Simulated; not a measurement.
Formation energies of neutral defects against the elements (graphite for carbon, diatomic gases, S8), in metastable TiSi2 (Cmcm) (eV), each at one geometry relaxed with PBE and evaluated with PBE, r2SCAN. Details: 144-site cell; 3×3×4 shifted k-points; no Hubbard U; not converged in cell size; the relaxation kept the symmetry of the starting site; flagged in the runs: for some of the defects a host that isn't quite at rest in this cell. The rows are drawn at random from this host's settled ones; left out are rows whose spin state changes with the functional.

```
defect                               PBE  r2SCAN
----------------------------------  ----  ------
B on the Si site [the Si(1) site]   1.20    1.29
Si vacancy [the Si(1) site]         1.03    1.09
Si on the Ti site                   4.34    4.92
Mo on the Ti site                   1.25    1.33
Ti on the Si site [the Si(1) site]  0.96    0.87
Ti vacancy                          2.71    3.01
```

PBE less r2SCAN: over the 6 rows with both numbers, mean -0.17 eV, median -0.08 eV, mean size 0.20 eV, from -0.58 to 0.09 eV.
